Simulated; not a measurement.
Step by step: formation energy of TiC (CsCl type, Pm-3m) from the elements

This concerns the formation energy of TiC (CsCl type, Pm-3m) from the elements. Reaction: C (graphite) + Ti (hcp) → TiC (CsCl type). Negative: the products are lower in energy. The value is per atom of the solid.

TiC (CsCl type, Pm-3m), 2 atoms in the cell; this is a structure built by hand that this text hasn't matched to a measured one; spin state with PBE: run without spin. Conventional cell: a = 2.6791 Å, b = 2.6791 Å, c = 2.6791 Å, α = 90.00°, β = 90.00°, γ = 90.00°.

Method: PAW, neutral cells at 0 K with nuclei at rest, on structures from PBE+D3(BJ). The program runs with its default PAW set. Other levels take these structures. The lattices are those relaxed with PBE+D3(BJ), so at other levels the solids can be strained. A dispersion term (D3(BJ), or D4 for r2SCAN) was computed beside these levels and is taken off wherever the name lacks it.

Total energies of the cells in eV, at zero smearing width. They compare only within one column; the weights balance every element.

```json
[
 {"cell": "TiC (CsCl type)", "atoms": "2", "weight": "+4", "r2SCAN": "-2755.41530"},
 {"cell": "C (graphite)", "atoms": "4", "weight": "−1", "r2SCAN": "-1006.66207"},
 {"cell": "Ti (hcp)", "atoms": "2", "weight": "−2", "r2SCAN": "-5008.70978"}
]
```

r2SCAN: 4 × (-2755.41530) − (-1006.66207) − 2 × (-5008.70978) = 2.420 eV; dividing by 8 atoms gives 0.30 eV/atom.

What follows from the r2SCAN value: A formula unit of TiC has 2 atoms, so it forms with 0.3026 × 2 = 0.605 eV, or 58.4 kJ/mol at 96.485 kJ/mol per eV.
